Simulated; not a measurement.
Surface energy of the (210) surface of fcc Ag in its 1x1 cell, outermost plane spacing 0.93 Å in the ideal cut, worked from total energies, which count from the potentials' own zero.

Calculation: LDA, at the PBE geometry (plane waves to 420 eV, PAW).

Model: 12-atom slab, 10.2 Å thick at the start (thin: gaps and levels are the slab's own), 10x8x1 mesh, Fermi-Dirac 0.1 eV, dipole correction, single point; on the structure that PBE left under its start's symmetry; no spin, no spin-orbit, no U.

```csv
quantity,value
"slab, Ag12",-89493.6838 eV
"bulk cell, Ag, on the slab's in-plane mesh",-7458.0809 eV
area of one face,19.241 Å²
```

### Question
What surface energy follows, as the mean over the slab's two faces?

### Answer
the slab holds N = 12 bulk cells, so E(slab) − N·E(bulk) = 3.287 eV. Divided by 2A = 38.48 Å² this is 85.4 meV/Å², and with 1 eV/Å² = 16.02 J/m², γ = 1.37 J/m².
